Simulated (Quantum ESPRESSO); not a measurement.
**σxx against uniaxial strain in rock-salt SrTe (space group 225): C11 (Quantum ESPRESSO, LDA)**

```
SrTe
1.0
    0.00000     3.26332     3.26332
    3.21437     0.00000     3.26332
    3.21437     3.26332     0.00000
Sr Te
1 1
Cartesian
  0.00000   0.00000   0.00000
  3.21437   3.26332   3.26332
```

Computed with LDA (PZ), GBRV 1.5 ultrasoft (LDA) pseudopotentials (plane waves; Quantum ESPRESSO). Settings: ecutwfc = 52 Ry; ecutrho = 260 Ry; occupations = smearing; smearing = fd; degauss = 0.000734986 Ry; potentials = {Sr: sr_lda_v1.uspp.F.UPF, Te: te_lda_v1.uspp.F.UPF}; K_POINTS = automatic 10 10 10 0 0 0; conv_thr = 1e-10 Ry. The cell above is the first row's. The rows stretch one cube axis (x) by the strain ε and hold the other two. Stress is positive in tension. In all rows fractional positions and the k mesh are held.

```csv
ε (%),σxx (GPa)
-1.5,-1.59
-1.0,-1.02
-0.5,-0.49
0.0,0.01
0.5,0.48
1.0,0.92
1.5,1.33
2.0,?
```

Fit σxx of the 7 rows that show it with a parabola. Least squares gives σxx = 0.011 + 0.9721·ε - 0.0624·ε². Residuals (row less fit): -0.002, 0.004, 0.001, -0.001, -0.001, -0.001, 0.001; standard error 0.002 (degrees of freedom: 4). The slope at ε = 0, 0.9721 GPa per cent, gives C11 ≈ 100 × 0.9721 = 97 GPa, for the static lattice.

### Question
Estimate the missing σxx (ε = 2.0); what did the run itself give?

### Answer
σxx = 0.011 + 0.9721 × 2.0 - 0.0624 × 2.0² = 1.706 GPa. The calculation gives 1.72 GPa, 0.014 GPa above the prediction (0.4 % of the range of σxx in the table). The row lies outside the fitted rows, so this is an extrapolation.

Carrying the step between the two nearest rows on in a straight line would have given 1.74, off by 0.02; series whose last step already gives the withheld value aren't shown. The reference cell has the volume at which an earlier scan in this program and functional put its minimum by a fit. The runs keep the symmetry of the cell, so they don't test it for distortions. The unstrained cell stands at a pressure of -0.01 GPa, and the constants belong to that pressure. By symmetry this strain leaves no force on the atoms; the largest in the rows is 0.000 eV/Å. Spin-orbit coupling is off. Cutoffs and mesh are single choices, not tested for convergence of this quantity. Series with a scatter that would blur these digits, or in which a gap closes, are not shown. Strain series were run only where this level's volume lies within 10 % of a first guess from the measured size.
